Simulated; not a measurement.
# WSe2 (1×1) on MoSe2 (1×1), started at antiparallel, no shift (MoSe2 trigonal-prismatic (1H); WSe2 trigonal-prismatic (1H); facing atoms over hollows or bridges; layers strained to one cell)

Levels used, each named beside its values: PBE+D3(BJ) (plane waves to 420 eV, PAW); PBE+D3(BJ) with spin-orbit coupling (plane waves to 420 eV, PAW); HSE06 (plane waves to 420 eV, PAW). Geometries and values that name no level are of the first. Values not marked SOC have no spin–orbit coupling; the runs are not spin-polarised. Its k-point mesh 12×12×1, Fermi–Dirac width 0.01 eV. HSE06 ran on meshes of its own (9×9×1); its edges and gaps are taken over the mesh and over extra points off it, mostly where PBE has its edges. A dipole correction is on.

| Item | Value |
|---|---|
| gap between facing atomic planes | 3.03 Å |
| step of the vacuum level across the stack (top less bottom) | -0.04 eV |
| in-plane strain of WSe2 against the same sheet relaxed alone | -0.1 % |
| interaction energy of the frozen layers | -34.8 meV/Å² |
| interaction energy without the D3 term at this geometry | +6.5 meV/Å² |
| PBE gap over the mesh and listed points off it | 1.17 eV, indirect (lowest direct gap 1.37 eV) |
| valence and conduction edges under the vacuum level of the lower face | 5.00 and 3.82 eV |
| HSE06 gap at the same geometry | 1.69 eV |
| PBE+SOC gap at the same geometry | 1.03 eV |
| valence and conduction offsets, upper less lower, from the shift of the potential inside the sheets | +0.18 and +0.28 eV |
| pair of offsets from the separate layers' vacuum levels | +0.22 and +0.32 eV |
| alignment | type II (staggered) |

```
CELL_PARAMETERS angstrom
      3.28228     0.00000     0.00000
     -1.64114     2.84254     0.00000
      0.00000     0.00000    27.80000
ATOMIC_POSITIONS crystal
  Se 0.66667 0.33333 0.32475
  Mo 0.33333 0.66667 0.38496
  Se 0.66667 0.33333 0.44515
  Se 0.33333 0.66667 0.55409
  W  0.66667 0.33333 0.61469
  Se 0.33333 0.66667 0.67529
```
